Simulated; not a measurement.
Band offset of GaP/GaAs (001) on GaAs by the potential line-up, from a (001) superlattice of 10 double layers of GaP and 10 of GaAs (both in the zinc blende type), in-plane lattice that of GaAs; the cell holds Ga20P10As10. Offsets are the edge of GaAs less that of GaP.

Levels used, each named beside its values: PBE (plane waves to 420 eV, PAW); HSE06 (plane waves to 420 eV, PAW). Geometries and values that name no level are of the first. Spin–orbit coupling is left out; PBE gaps are too small against experiment. Its k-point mesh 8×8×1, Fermi–Dirac width 0.01 eV. HSE06 ran on meshes of its own (5×5×4); its edges and gaps are taken over the mesh and over extra points off it, mostly where PBE has its edges.

```tsv
quantity (eV)	GaP	GaAs
valence edge over the bulk's mean potential (HSE06)	2.800	1.198
conduction edge over the same (HSE06)	4.474	2.193
```

In the superlattice the mean electrostatic potential energy in GaAs lies +1.713 eV against that in GaP (PBE).

Problem. Work out the offsets and the type of alignment.

Solution. Valence: 1.198 − (2.800) + (+1.713) = +0.111 eV. Conduction: 2.193 − (4.474) + (+1.713) = -0.568 eV. The junction is type I (straddling).
